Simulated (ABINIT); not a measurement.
# Worked example: self-consistent single point of BaS2 (C2/c, 6 atoms in the cell) in ABINIT

Method of the run: PBEsol, norm-conserving pseudopotentials (PseudoDojo nc-sr-04 PBEsol standard) (plane waves; ABINIT 10.0.3).

Input as run:

```
# BaS2, PseudoDojo nc-sr-04 PBEsol standard
pp_dirpath "./"
pseudos "Ba.upf, S.upf"
acell 3*1.0
rprim
         8.7862816164   -4.4748714631   -0.0000000000
         8.7862816164    4.4748714631    0.0000000000
        -8.0750756305    0.0000000000   14.9532478666
natom 6
ntypat 2
znucl 56 16
typat 1 1 2 2 2 2
xcart
         3.5812135000   -1.6831744000    1.9782295000
         1.4446405000    1.6831744000    5.9346885000
         6.0521028924   -0.6890880000    0.1630061108
         1.1103241076   -0.6890880000    3.7934528892
        -1.0262488924    0.6890880000    7.7499118892
         3.9155298924    0.6890880000    4.1194651108
      Angstrom
ecut 28
occopt 3
tsmear 0.00367493
nband 29
kptopt 1
ngkpt 4 4 2
nshiftk 1
shiftk 0 0 0
nstep 80
tolvrs 1.0e-11
prtwf 0
prtden 0
prtvol 1
enunit 2
```

Output (repeated stretches shortened):

```
 Symmetries : space group C2/c (# 15); Bravais mC (1-face-center monocl.)

 -outvars: echo values of preprocessed input variables --------
            acell      1.0000000000E+00  1.0000000000E+00  1.0000000000E+00 Bohr
             ecut      2.80000000E+01 Hartree
           enunit           2
              ixc     -116133
         kptrlatt        4    0    0      0    4    0      0    0    2
          kptrlen      3.39886139E+01
            natom           6
            nband          29
            ngfft          48      48      90
             nkpt          14
            nstep          80
             nsym           4
           ntypat           2
           occopt           3
            rprim      8.7862816164E+00 -4.4748714631E+00 -0.0000000000E+00
                       8.7862816164E+00  4.4748714631E+00  0.0000000000E+00
                      -8.0750756305E+00  0.0000000000E+00  1.4953247867E+01
          spgroup          15
           tolvrs      1.00000000E-11
           tsmear      3.67493000E-03 Hartree
            typat      1  1  2  2  2  2
             xred      8.5540000374E-01  1.4460000063E-01  2.5000000219E-01
                       1.4460000063E-01  8.5540000374E-01  7.5000000219E-01
                       8.0580000353E-01  5.1480000225E-01  2.0600001183E-02
                       4.8520000212E-01  1.9420000085E-01  4.7940000319E-01
                       1.9420000085E-01  4.8520000212E-01  9.7940000319E-01
                       5.1480000225E-01  8.0580000353E-01  5.2060000118E-01
            znucl       56.00000   16.00000

== DATASET  1 ==================================================================

 Real(R)+Recip(G) space primitive vectors, cartesian coordinates (Bohr,Bohr^-1):
 R(1)=  8.7862816 -4.4748715  0.0000000  G(1)=  0.0569069 -0.1117351  0.0307309
 R(2)=  8.7862816  4.4748715  0.0000000  G(2)=  0.0569069  0.1117351  0.0307309
 R(3)= -8.0750756  0.0000000 14.9532479  G(3)=  0.0000000  0.0000000  0.0668751
 Unit cell volume ucvol=  1.1758481E+03 bohr^3
 Angles (23,13,12)=  1.15050196E+02  1.15050196E+02  5.39796771E+01 degrees

 getcut: wavevector=  0.0000  0.0000  0.0000  ngfft=  48  48  90
         ecut(hartree)=     28.000   => boxcut(ratio)=   2.04388

12 -116133 3 -1 1938                          pspcod,pspxc,lmax,lloc,mmax
     nproj     2     2     2     2

12 -116133 2 -1 1146                          pspcod,pspxc,lmax,lloc,mmax
     nproj     2     2     2     0

   3.51992161E+03                                ecore*ucvol(ha*bohr**3)

_setup2: Arith. and geom. avg. npw (full set) are    8320.656    8320.648

--- !BeginCycle
solver: {iscf: 7, nstep: 80, nline: 4, wfoptalg: 0, }
tolerances: {tolvrs: 1.00E-11, }
...

     iter   Etot(hartree)      deltaE(h)  residm     vres2
 ETOT  1  -100.34196811964    -1.003E+02 3.246E-02 8.252E+01
 ETOT  2  -100.39737744062    -5.541E-02 6.021E-03 9.762E+00
 ETOT  3  -100.39869673245    -1.319E-03 2.357E-03 2.902E-01
 ETOT  4  -100.39872728620    -3.055E-05 1.752E-03 2.286E-02
 ETOT  5  -100.39873180781    -4.522E-06 1.137E-03 7.516E-03
 ETOT  6  -100.39873309760    -1.290E-06 1.881E-03 1.580E-04
   [... 3 lines left out ...]
 ETOT 10  -100.39873320740    -4.616E-10 2.736E-04 2.771E-07
 ETOT 11  -100.39873320753    -1.371E-10 9.928E-05 1.477E-09
 ETOT 12  -100.39873320755    -1.410E-11 6.571E-05 2.195E-09
 ETOT 13  -100.39873320755    -4.107E-12 2.398E-05 2.937E-10
 ETOT 14  -100.39873320755    -6.395E-13 1.606E-05 3.955E-12

 At SCF step   14       vres2   =  3.96E-12 < tolvrs=  1.00E-11 =>converged.

 Cartesian components of stress tensor (hartree/bohr^3)
  sigma(1 1)=  5.14683711E-05  sigma(3 2)=  0.00000000E+00
  sigma(2 2)=  2.71776701E-05  sigma(3 1)=  4.07532905E-06
  sigma(3 3)=  2.44536461E-05  sigma(2 1)=  0.00000000E+00

 ----iterations are completed or convergence reached----

 reduced coordinates (array xred) for    6 atoms
       0.855400003742      0.144600000633      0.250000002186
       0.144600000633      0.855400003742      0.750000002186
       0.805800003526      0.514800002253      0.020600001183
       0.485200002122      0.194200000849      0.479400003189
       0.194200000849      0.485200002122      0.979400003189
       0.514800002253      0.805800003526      0.520600001183
 cartesian forces (eV/Angstrom) at end:
    1      0.00000000000000    -0.06549037554124     0.00000000000000
    2     -0.00000000000000     0.06549037554124    -0.00000000000000
    3      0.04580947295290    -0.00757904444145     0.03701846515789
    4     -0.04580947295290    -0.00757904444145    -0.03701846515789
    5     -0.04580947295290     0.00757904444145    -0.03701846515789
    6      0.04580947295290     0.00757904444145     0.03701846515789
 frms,max,avg= 3.5499018E-02 6.5490376E-02   0.000E+00  0.000E+00  0.000E+00 e/A
 length scales=  1.000000000000  1.000000000000  1.000000000000 bohr
              =  0.529177208590  0.529177208590  0.529177208590 angstroms
 Fermi (or HOMO) energy (hartree) =   0.17528   Average Vxc (hartree)=  -0.33219
 Eigenvalues (hartree) for nkpt=  14  k points:
 kpt#   1, nband= 29, wtk=  0.03125, kpt=  0.0000  0.0000  0.0000 (reduced coord)
  -0.82524   -0.82442   -0.37853   -0.36422   -0.28390   -0.28263   -0.28206   -0.28102
  -0.28004   -0.26182   -0.20609   -0.20155   -0.03043   -0.02798    0.00948    0.04188
   0.05651    0.06249    0.11007    0.11953    0.13550    0.14422    0.24962    0.27119
   0.28002    0.29567    0.30300    0.30328    0.31002
      occupation numbers for kpt#   1
   2.00000    2.00000    2.00000    2.00000    2.00000    2.00000    2.00000    2.00000
   2.00000    2.00000    2.00000    2.00000    2.00000    2.00000    2.00000    2.00000
   2.00000    2.00000    2.00000    2.00000    1.99996    1.99957    0.00000    0.00000
   0.00000    0.00000    0.00000    0.00000    0.00000
 prteigrs : prtvol=0 or 1, do not print more k-points.

 Fermi (or HOMO) energy (eV) =   4.76950   Average Vxc (eV)=  -9.03922
 Eigenvalues (   eV  ) for nkpt=  14  k points:
 kpt#   1, nband= 29, wtk=  0.03125, kpt=  0.0000  0.0000  0.0000 (reduced coord)
 -22.45591  -22.43363  -10.30021   -9.91088   -7.72527   -7.69065   -7.67525   -7.64687
  -7.62039   -7.12435   -5.60795   -5.48437   -0.82802   -0.76137    0.25802    1.13950
   1.53773    1.70038    2.99507    3.25251    3.68701    3.92438    6.79257    7.37945
   7.61973    8.04552    8.24494    8.25256    8.43600
 prteigrs : prtvol=0 or 1, do not print more k-points.

--- !EnergyTerms
comment             : Components of total free energy in Hartree
kinetic             :  2.85867924531975E+01
hartree             :  1.30273522752807E+01
xc                  : -2.57524590942172E+01
Ewald energy        : -7.95934006185060E+01
psp_core            :  2.99351734867178E+00
local_psp           : -5.35732194865579E+01
non_local_psp       :  1.39127040402007E+01
internal            : -1.00398713081930E+02
'-kT*entropy'       : -2.01256216946925E-05
total_energy        : -1.00398733207552E+02
total_energy_eV     : -2.73198846836843E+03
band_energy         : -7.63281866539011E+00
...

-Cartesian components of stress tensor (GPa)         [Pressure= -1.0111E+00 GPa]
- sigma(1 1)=  1.51425150E+00  sigma(3 2)=  0.00000000E+00
- sigma(2 2)=  7.99594527E-01  sigma(3 1)=  1.19900300E-01
- sigma(3 3)=  7.19450986E-01  sigma(2 1)=  0.00000000E+00

 Calculation completed.
```

The run converged in 14 iterations.

The starting cell comes from a database of published, mostly measured structures (it also holds non-ambient and calculated ones), without a prior relaxation at this level.

Cost on one core of a shared machine: roughly 3 min.
